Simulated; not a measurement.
**TiAl, response to strain**

Consider TiAl (space group P4/mmm, No. 123; relaxed with 0.1 eV smearing).

```
TiAl
1.0
    2.82388     0.00000     0.00000
    0.00000     2.82388     0.00000
    0.00000     0.00000     4.07463
Al Ti
1 1
Cartesian
  1.41194   1.41194   2.03732
  0.00000   0.00000   0.00000
```

Cartesian axes are those of the cell as printed.

Strains are applied to the cell and any free atomic positions relax; under biaxial strain the out-of-plane vector relaxes too.

Method: PBE (plane waves to 420 eV, PAW, no spin-orbit coupling), earlier PAW set.

Notes on the quantities. pressure: mean of the normal stresses, compression positive.

```json
[
 {"change": "base", "pressure": "0.0 GPa", "shortest interatomic distance": "2.824 Å", "space group": "P4/mmm (No. 123)"},
 {"change": "biaxial strain −4.36 %, plane normal [001], relaxed out of plane", "pressure": "5.8 GPa", "shortest interatomic distance": "…", "space group": "P4/mmm (No. 123)"},
 {"change": "biaxial strain −0.72 %, plane normal [001], relaxed out of plane", "pressure": "0.8 GPa", "shortest interatomic distance": "2.804 Å", "space group": "P4/mmm (No. 123)"},
 {"change": "biaxial strain +1.75 %, plane normal [001], relaxed out of plane", "pressure": "…", "shortest interatomic distance": "2.851 Å", "space group": "P4/mmm (No. 123)"},
 {"change": "biaxial strain +2.58 %, plane normal [001], relaxed out of plane", "pressure": "-2.5 GPa", "shortest interatomic distance": "…", "space group": "P4/mmm (No. 123)"},
 {"change": "biaxial strain +3.37 %, plane normal [001], relaxed out of plane", "pressure": "-3.0 GPa", "shortest interatomic distance": "2.846 Å", "space group": "P4/mmm (No. 123)"},
 {"change": "isotropic strain +0.81 %", "pressure": "-2.6 GPa", "shortest interatomic distance": "2.847 Å", "space group": "P4/mmm (No. 123)"},
 {"change": "isotropic strain +1.07 %", "pressure": "-3.4 GPa", "shortest interatomic distance": "2.854 Å", "space group": "P4/mmm (No. 123)"},
 {"change": "uniaxial strain ε_xx = +0.94 %", "pressure": "-1.0 GPa", "shortest interatomic distance": "2.824 Å", "space group": "Pmmm (No. 47)"},
 {"change": "tensor shear ε_yz = −3.64 %", "pressure": "0.8 GPa", "shortest interatomic distance": "2.780 Å", "space group": "P2/m (No. 10)"}
]
```

Question: Complete the table.

Answer: 
- biaxial strain −4.36 %, plane normal [001], relaxed out of plane, shortest interatomic distance: 2.701 Å
- biaxial strain +1.75 %, plane normal [001], relaxed out of plane, pressure: -1.8 GPa
- biaxial strain +2.58 %, plane normal [001], relaxed out of plane, shortest interatomic distance: 2.849 Å

No phonon test of stability was made. The final runs are not spin-polarised.

The program is an electronic-structure code.
